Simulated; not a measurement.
Reference: GaN (F-43m), r2SCAN with spin-orbit coupling, rigid bands (plane waves, PAW); axes and stresses refer to this cell.

```
CELL_PARAMETERS angstrom
      0.00000     2.24906     2.24906
      2.24906     0.00000     2.24906
      2.24906     2.24906     0.00000
ATOMIC_POSITIONS crystal
  Ga 0.00000 0.00000 0.00000
  N  0.25000 0.25000 0.25000
```

The band gap is 2.17 eV. The Seebeck coefficient, n-type 1e19 cm⁻³ is -106 μV/K and the hole conductivity mass is 0.96 mₑ.

```
Change                                                         band gap  Seebeck coefficient, n-type 1e19 cm⁻³  hole conductivity mass
-------------------------------------------------------------  --------  -------------------------------------  ----------------------
biaxial stress in (110) of -8 GPa (compression positive)        1.81 eV                                    [?]                 0.60 mₑ
uniaxial stress along [110] of -28 GPa (compression positive)       [?]                                    [?]                 0.47 mₑ
uniaxial stress along [110] of 4 GPa (compression positive)     2.14 eV                              -107 μV/K                     [?]
uniaxial stress along [111] of 12 GPa (compression positive)    2.09 eV                              -109 μV/K                 0.61 mₑ
```

Task: What belongs in the gaps?

Result: 
- biaxial stress in (110) of -8 GPa (compression positive), Seebeck coefficient, n-type 1e19 cm⁻³: -99 μV/K
- uniaxial stress along [110] of -28 GPa (compression positive), band gap: 1.23 eV
- uniaxial stress along [110] of -28 GPa (compression positive), Seebeck coefficient, n-type 1e19 cm⁻³: -85 μV/K
- uniaxial stress along [110] of 4 GPa (compression positive), hole conductivity mass: 0.72 mₑ

Masses are for dilute carriers at 300 K, harmonic means over directions unless an axis is named. Seebeck coefficients are for the stated density at 300 K, with one relaxation time for all states and whether or not that doping can be reached. Stresses and pressures are the targets of the relaxation.  The structure type is held under load, also where the real crystal would transform.

GaN (F-43m) is not the form stable at room temperature and pressure; it is a metastable, high-pressure, high- or low-temperature or hypothetical form.
